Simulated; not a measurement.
## 1T (CdI2-type) GeI₂ (model structure)

Level of theory: rVV10 (PAW).

Cell: relaxed at this level.

```
Item                            Result
-------------------------  -----------
interlayer binding energy  17.4 meV/Å²
layer repeat distance          6.840 Å
```

Note: the relaxation could raise the start's symmetry but not lower it, so the cell can be a saddle point.

Spin–orbit coupling is not included.

Static lattice: no zero-point or thermal effects.

A model structure was made by putting elements into a prototype or built by hand; it is no filed structure, need not be a known phase, and can be a saddle point held by its symmetry.
